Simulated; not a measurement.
Surface energy of the (221) surface of alpha gallium in its 1x1 cell, outermost plane spacing 0.23 Å in the ideal cut (one of several cuts of this face), worked from total energies, which count from the potentials' own zero.

All values below come from r2SCAN, at the PBE geometry (plane waves to 500 eV, PAW).

Slab: 24 atoms, 10.5 Å thick at the start (thin: gaps and levels are the slab's own); k 9x4x1, smearing 0.1 eV, dipole-corrected; single point; on the structure that PBE left under its start's symmetry; no spin, no spin-orbit, no U.

```json
[
 {"quantity": "slab, Ga24", "value": "-90961.8992 eV"},
 {"quantity": "bulk cell, Ga4, on the slab's in-plane mesh", "value": "-15161.0210 eV"},
 {"quantity": "area of one face", "value": "44.871 Å²"}
]
```

**Question.** What surface energy follows, as the mean over the slab's two faces?

**Answer.** the slab holds N = 6 bulk cells, so E(slab) − N·E(bulk) = 4.227 eV. Divided by 2A = 89.74 Å² this is 47.1 meV/Å², and with 1 eV/Å² = 16.02 J/m², γ = 0.75 J/m².
